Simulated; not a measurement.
# ScCl3, pressure series

The parent structure is ScCl₃ (space group R-3, No. 148; a = 6.3504 Å, c = 17.7170 Å (hexagonal axes); layered, stacked along the Cartesian z axis).

Cell and atoms are relaxed at each pressure.

Computed with PBE-D3(BJ) (plane waves to 420 eV, PAW, no SOC).

Notes on the quantities. enthalpy: H = E + PV relative to the base's energy; band gap: an upper bound: an edge found on the path is not a true extremum; the base alone.

| variant | enthalpy | band gap | c/a ratio | shortest interatomic distance |
|---|---|---|---|---|
| base | – | 3.67 eV | 2.790 | 2.489 Å |
| pressure 1.8 GPa | +0.28 eV/atom | 3.43 eV | (withheld) | (withheld) |
| pressure 4.2 GPa | +0.61 eV/atom | 3.22 eV | 2.687 | 2.453 Å |
| pressure 9 GPa | +1.24 eV/atom | 2.93 eV | 2.676 | 2.424 Å |
| pressure 18 GPa | +2.30 eV/atom | 2.55 eV | 2.681 | 2.381 Å |
| pressure 30 GPa | +3.58 eV/atom | 2.20 eV | 2.693 | 2.336 Å |
| pressure 45 GPa | +5.04 eV/atom | 1.87 eV | 2.702 | 2.291 Å |
| pressure 60 GPa | +6.39 eV/atom | 1.53 eV | 2.677 | 2.254 Å |

Problem. Some entries are withheld; estimate them.

Solution. 
- pressure 1.8 GPa, c/a ratio: 2.715
- pressure 1.8 GPa, shortest interatomic distance: 2.471 Å

Load acts through the strain it causes; cell and atoms are relaxed under it. Stability against distortions was not tested. No other phases were tried under pressure. The final runs are not spin-polarised.

The program is a first-principles code.
